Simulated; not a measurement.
Surface energy of the (110) surface of fcc Al in its 1x1 cell, outermost plane spacing 1.43 Å in the ideal cut, worked from total energies, which count from the potentials' own zero.

Method: PBE (plane waves to 420 eV, PAW).

Model: 7-atom slab, 8.6 Å thick at the start (thin: gaps and levels are the slab's own), 13x9x1 mesh, Fermi-Dirac 0.1 eV, dipole correction, all atoms relaxed; symmetry of the start imposed; no spin, no spin-orbit, no U.

| quantity | value |
|---|---|
| slab, Al7 | -3761.0528 eV |
| bulk cell, Al, on the slab's in-plane mesh | -537.5009 eV |
| area of one face | 11.552 Å² |

Question: What surface energy follows, as the mean over the slab's two faces?

Answer: the slab holds N = 7 bulk cells, so E(slab) − N·E(bulk) = 1.453 eV. Divided by 2A = 23.10 Å² this is 62.9 meV/Å², and with 1 eV/Å² = 16.02 J/m², γ = 1.01 J/m².
